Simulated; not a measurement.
A computed series for KNbO3: pressure series

Start from KNbO3 (space group P4mm, No. 99; a = 3.9750 Å, c = 4.1102 Å).

Cell and atoms are relaxed at each pressure.

Level of theory: r2SCAN (plane waves to 500 eV, PAW, no SOC), earlier PAW set.

| variant | c/a ratio | lattice parameter a |
|---|---|---|
| base | 1.034 | 3.975 Å |
| pressure −2 GPa | 1.049 | 3.982 Å |
| pressure −1 GPa | 1.040 | 3.979 Å |
| pressure 1.8 GPa | 1.026 | 3.967 Å |
| pressure 4.2 GPa | 1.019 | 3.955 Å |
| pressure 9 GPa | 1.011 | 3.931 Å |
| pressure 18 GPa | 1.004 | 3.889 Å |
| pressure 30 GPa | 1.003 | 3.837 Å |
| pressure 45 GPa | 1.006 | 3.777 Å |
| pressure 60 GPa | 1.013 | 3.718 Å |

Load acts through the strain it causes; cell and atoms are relaxed under it. Stability against distortions was not tested. Competing high-pressure phases were not computed. This is not the structure that KNbO3 has at room temperature and ambient pressure.

The program is a first-principles code.
